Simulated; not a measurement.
## Effect of uniaxial strain ε_zz = +2.40 % on BaZrO3

Take BaZrO3 in the cubic perovskite structure (space group Pm-3m, No. 221; a = 4.227 Å) as the base. Axes: x, y, z lie along the cube axes.

Now apply this change: the cell is stretched by 2.40 % along z with no lateral relaxation; the atoms relax in the strained cell.

The values are results of Kohn–Sham DFT with the PBE functional, run with PAW and 420 eV plane waves, no spin-orbit coupling, not measurements. k-mesh 8×8×8 (Γ-centred); smearing 0.05 eV (Fermi–Dirac).

The volume per atom goes up by 0.36 Å³ to 15.47 Å³ and the space group changes from Pm-3m (No. 221) to P4/mmm (No. 123). The shortest interatomic distance remains 2.114 Å and the energy grows by 7.2 meV/atom. The pressure (mean of the normal stresses, compression positive) decreases by 3.24 GPa to -3.23 GPa and the band gap drops by 0.11 eV, from 3.18 eV to 3.07 eV. The gap character amounts to indirect, A → Γ and the smallest direct gap drops by 0.076 eV to 3.33 eV. The stress (xx, yy, zz, yz, xz, xy; compression positive) amounts to (-1.78, -1.78, -6.13, 0.00, 0.00, 0.00) GPa.

Gaps are read on the SCF mesh and a high-symmetry path. Whether these cells are dynamically stable was not tested. k-point labels follow each cell's own Brillouin zone.
